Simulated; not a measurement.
```xyz
24
Lattice="4.0540 0.0000 0.0000 0.0000 4.0540 0.0000 0.0000 0.0000 33.5154" Properties=species:S:1:pos:R:3 pbc="T T T"
Be     0.0000     0.0000    -0.1240
Te     2.0270     0.0000     1.2797
Be     2.0270     2.0270     2.6788
Te     0.0000     2.0270     4.0828
Be     0.0000     0.0000     5.4847
Te     2.0270     0.0000     6.8859
Be     2.0270     2.0270     8.2867
Te     0.0000     2.0270     9.6874
Be     0.0000     0.0000    11.0887
Te     2.0270     0.0000    12.4905
Be     2.0270     2.0270    13.8946
Te     0.0000     2.0270    15.2936
Be     0.0000     0.0000    16.6974
Se     2.0270     0.0000    17.8648
Zn     2.0270     2.0270    19.3143
Se     0.0000     2.0270    20.7460
Zn     0.0000     0.0000    22.1791
Se     2.0270     0.0000    23.6115
Zn     2.0270     2.0270    25.0444
Se     0.0000     2.0270    26.4772
Zn     0.0000     0.0000    27.9096
Se     2.0270     0.0000    29.3427
Zn     2.0270     2.0270    30.7745
Se     0.0000     2.0270    32.2239
```

Levels used, each named beside its values: PBE (plane waves to 420 eV, PAW); HSE06 (plane waves to 420 eV, PAW). Geometries and values that name no level are of the first. No spin–orbit coupling; with elements this heavy it can move edges by tenths of an eV. Its k-point mesh 6×6×1, Fermi–Dirac width 0.01 eV. HSE06 ran on meshes of its own (5×5×4); its edges and gaps are taken over the mesh and over extra points off it, mostly where PBE has its edges.

This cell holds two materials in layers. Name them, and give its gap and band alignment.

A (001) superlattice of 6 double layers of BeTe and 6 of ZnSe (both in the zinc blende type), in-plane lattice that of ZnSe; the first cation plane of ZnSe is replaced by that of BeTe, so both interfaces are alike; the cell holds Be7Te6Se6Zn5. Offsets are the edge of ZnSe less that of BeTe.
| Item | Result |
|---|---|
| strain of bulk BeTe held on this lattice, in plane and along the normal | +1.22 %, then -0.94 % |
| PBE gap of the superlattice over the mesh and listed points off it | 1.44 eV |
| valence offset, ZnSe less BeTe (PBE) | -0.55 eV |
| conduction offset, ZnSe less BeTe (PBE) | -1.29 eV |
| alignment (PBE) | type II (staggered) |
| valence offset, ZnSe less BeTe (HSE06 edges on the PBE line-up) | -0.73 eV |
| conduction offset, ZnSe less BeTe (HSE06 edges on the PBE line-up) | -1.04 eV |
| alignment (HSE06 edges on the PBE line-up) | type II (staggered) |
